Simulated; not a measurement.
Given:

```xyz
4
Lattice="3.8158 0.0000 0.0000 0.0000 3.8158 0.0000 0.0000 0.0000 6.1938" Properties=species:S:1:pos:R:3 pbc="T T T"
Cu     1.9079     1.9079     0.0000
Cu     0.0000     0.0000     0.0000
I      1.9079     0.0000     1.7674
I      0.0000     1.9079     4.4264
```

Calculation: PBEsol+D3BJ with spin-orbit coupling, rigid bands (plane waves, PAW). Condition of this run: biaxial stress xx = yy = 2 GPa (compression positive) (the target of the relaxation). Geometry: cell and atoms relaxed with PBEsol+d3bj, then loaded as said.

Question: What conductivity effective mass do dilute holes have at 300 K?

Answer: 0.29 (x), 0.29 (y), 0.58 (z) mₑ.

Question: Predict the electron conductivity mass (n e² τ/σ) at 300 K, by direction if it differs.

Answer: 0.177 (x), 0.177 (y), 0.22 (z) mₑ.

Question: And the band gap?

Answer: 1.20 eV at this level; semilocal functionals usually fall short of the measured gap.

Rigid bands, one relaxation time for all states, no polarons. Geometry: cell and atoms relaxed with PBEsol+D3(BJ).

The crystal is a layered form of CuI under load (space group P4/nmm), not the common zincblende phase.
